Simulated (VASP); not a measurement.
NaCl: energy against strain

NaCl (rock salt, Fm-3m, 21.858 Å³/atom and stress up to 0.11 GPa in the relaxed cell, cube axes along x, y and z) under an equal strain ε along x and y, with z held. PBEsol in VASP (plane waves, PAW), 480 eV, 10×10×10 Γ-centred mesh, Gaussian smearing 0.05 eV; ions are relaxed, or left where forces stay under 0.02 eV/Å, within the symmetry of each cell.

Here s stands for strain and y for E less E0.

```csv
strain (%),E less E0 (meV/atom)
-1.50,3.09
-1.00,1.54
-0.50,0.52
0.00,0.00
0.50,-0.05
1.00,0.33
1.50,1.13
3.00,?
```

Taking a parabola for y over the 7 complete rows: Least squares gives y = 0.000 - 0.6336·s + 0.9376·s². Residuals (row less fit): 0.030, -0.031, -0.031, 0.000, 0.032, 0.026, -0.029; standard error 0.037 (degrees of freedom: 4). Twice the quadratic coefficient over the volume, 2 × 0.9376 meV × 10⁴ × 0.1602 / 21.858 Å³, is the elastic constants 2(C11 + C12) = 137 ± 2 GPa (± standard error of the fit, which holds the terms cut off). The linear term isn't a property of NaCl: the starting cell lies slightly off the minimum of this curve, as it keeps some stress and the plane-wave basis changes with the cell at a fixed cutoff.

Predict the withheld y at s = 3.00 from the fit, and compare with the calculation.

y = 0.000 - 0.6336 × 3.0 + 0.9376 × 3.0² = 6.538 meV/atom. The calculation gives 5.75 meV/atom, 0.788 meV/atom below the prediction (13.6 % of the range of y in the table with the withheld value filled in). The row lies outside the fitted rows, so this is an extrapolation. From the scatter of the fitted rows alone, a prediction at this place has a standard error of 0.141 meV/atom, so the miss is 5.6 times that.

A polynomial of degree 3 through the 12 other runs of the series gives 5.71 there, so most of the miss is curvature that the fit leaves out. Rows are the converged runs of the series near zero and its far end, less any whose ions stayed unrelaxed beside relaxed ones; series whose fitted rows scatter by over a few per cent of the range, as at a crossing or softening among them, aren't shown in this form. Most that stay on the fit to the last digits aren't either.
